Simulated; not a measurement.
Base system: Rh in the fcc (Cu type) structure (space group Fm-3m, No. 225; a = 3.832 Å; relaxed with 0.1 eV smearing). Axes: x, y, z lie along the cube axes.

Calculations: PBE (PAW, without spin-orbit coupling).

For the base:

The pressure is 0.0 GPa.

Perturbation: uniaxial strain ε_zz = +1.50 %, all other strain components held at zero; the atoms relax in the strained cell.

Estimate the effect on the pressure.

The pressure (mean of the normal stresses, compression positive) goes from zero to -3.6 GPa.

What does the calculation give for the energy relative to the base after the change?

The energy increases by 3.9 meV/atom.

Stability against distortions was not tested. All final runs are without spin polarisation.
